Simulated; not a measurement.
Defect: Al vacancy in ZrAl3 (Pm-3m), neutral cell. Calculation: PBE, PAW (plane waves to 420 eV).

Cell of 32 host sites held at the relaxed PBE lattice; a 2×2×2 k-point mesh shifted by half a step; Fermi-Dirac width 0.10 eV, spin-restricted; finite-size errors left in. No zero-point or tunnelling terms. The host's phase is taken as given; its stability against other phases was not computed. Forms of the defect that were not tried may lie lower.

Barriers: single points on a 4×4×4 k-point mesh shifted by half a step at the bands' geometries (they differ from the bands' own by up to 0.23 eV, and are uncertain by about as much).

Relaxed starting cell (atoms counted from 1):

```yaml
crystal:
  lattice:
    - [8.21189, 0.00000, 0.00000]
    - [0.00000, 8.21189, 0.00000]
    - [0.00000, 0.00000, 8.21189]
  atoms:
    - { symbol: Zr, position: [0.99921, 0.99911, 0.00074] }
    - { symbol: Zr, position: [0.99923, 0.99911, 0.50234] }
    - { symbol: Zr, position: [0.99926, 0.50069, 0.00073] }
    - { symbol: Zr, position: [0.99920, 0.50070, 0.50235] }
    - { symbol: Zr, position: [0.49924, 0.00022, 0.00190] }
    - { symbol: Zr, position: [0.49921, 0.00019, 0.50125] }
    - { symbol: Zr, position: [0.49921, 0.49960, 0.00186] }
    - { symbol: Zr, position: [0.49922, 0.49956, 0.50121] }
    - { symbol: Al, position: [0.99932, 0.24989, 0.75154] }
    - { symbol: Al, position: [0.99917, 0.74995, 0.25153] }
    - { symbol: Al, position: [0.99920, 0.74992, 0.75153] }
    - { symbol: Al, position: [0.49922, 0.24989, 0.25153] }
    - { symbol: Al, position: [0.49908, 0.24990, 0.75156] }
    - { symbol: Al, position: [0.49924, 0.74991, 0.25157] }
    - { symbol: Al, position: [0.49929, 0.74992, 0.75155] }
    - { symbol: Al, position: [0.24322, 0.00585, 0.25156] }
    - { symbol: Al, position: [0.24786, 0.00039, 0.75158] }
    - { symbol: Al, position: [0.24324, 0.49395, 0.25154] }
    - { symbol: Al, position: [0.24788, 0.49934, 0.75154] }
    - { symbol: Al, position: [0.75515, 0.00552, 0.25157] }
    - { symbol: Al, position: [0.75059, 0.00033, 0.75155] }
    - { symbol: Al, position: [0.75518, 0.49427, 0.25152] }
    - { symbol: Al, position: [0.75059, 0.49948, 0.75156] }
    - { symbol: Al, position: [0.24329, 0.24987, 0.00714] }
    - { symbol: Al, position: [0.24330, 0.24989, 0.49608] }
    - { symbol: Al, position: [0.24785, 0.74992, 0.00199] }
    - { symbol: Al, position: [0.24784, 0.74987, 0.50103] }
    - { symbol: Al, position: [0.75516, 0.24992, 0.00740] }
    - { symbol: Al, position: [0.75515, 0.24989, 0.49574] }
    - { symbol: Al, position: [0.75061, 0.74990, 0.00213] }
    - { symbol: Al, position: [0.75058, 0.74990, 0.50097] }
```

End state 1 differs by these moves (Å; atoms that move under 0.08 Å are left out):

| atom | element | Δx | Δy | Δz |
|---|---|---|---|---|
| 22 | Al | 1.95 | -1.96 | 0.00 |

Task: Estimate the forward and backward barriers to end state 1 that PBE, PAW returns for this input.

Result: forward 0.89 eV, backward 0.89 eV; at the saddle point atom 22 has neighbours 2 Al at 2.55, 2 Al at 2.86; 2 Zr at 2.76 Å. The saddle point's order was not checked, and it lies on a symmetry element of the cell, where a band can be held.

End state 2 differs by these moves (Å; atoms that move under 0.08 Å are left out):

```json
[
 {"atom": "1", "element": "Zr", "Δx": "0.00", "Δy": "1.92", "Δz": "1.92"},
 {"atom": "2", "element": "Zr", "Δx": "0.00", "Δy": "-0.05", "Δz": "0.08"},
 {"atom": "3", "element": "Zr", "Δx": "0.00", "Δy": "0.08", "Δz": "-0.05"},
 {"atom": "9", "element": "Al", "Δx": "0.00", "Δy": "-0.11", "Δz": "0.17"},
 {"atom": "10", "element": "Al", "Δx": "0.00", "Δy": "0.17", "Δz": "-0.11"},
 {"atom": "11", "element": "Al", "Δx": "0.00", "Δy": "0.06", "Δz": "0.06"},
 {"atom": "16", "element": "Al", "Δx": "0.07", "Δy": "-0.06", "Δz": "-0.02"},
 {"atom": "17", "element": "Al", "Δx": "-0.03", "Δy": "0.01", "Δz": "0.08"},
 {"atom": "20", "element": "Al", "Δx": "-0.07", "Δy": "-0.06", "Δz": "-0.02"},
 {"atom": "21", "element": "Al", "Δx": "0.03", "Δy": "0.01", "Δz": "0.08"},
 {"atom": "24", "element": "Al", "Δx": "0.07", "Δy": "-0.02", "Δz": "-0.06"},
 {"atom": "26", "element": "Al", "Δx": "-0.03", "Δy": "0.08", "Δz": "0.01"},
 {"atom": "28", "element": "Al", "Δx": "-0.07", "Δy": "-0.02", "Δz": "-0.06"},
 {"atom": "30", "element": "Al", "Δx": "0.03", "Δy": "0.08", "Δz": "0.01"}
]
```

Task: Estimate the forward and backward barriers to end state 2 that PBE, PAW returns for this input.

Result: forward 2.15 eV, backward 0.95 eV; at the saddle point atom 1 has neighbours 4 Al at 2.69, 2 Al at 3.18; 2 Zr at 3.27 Å. The saddle point's order was not checked, and it lies on a symmetry element of the cell, where a band can be held.
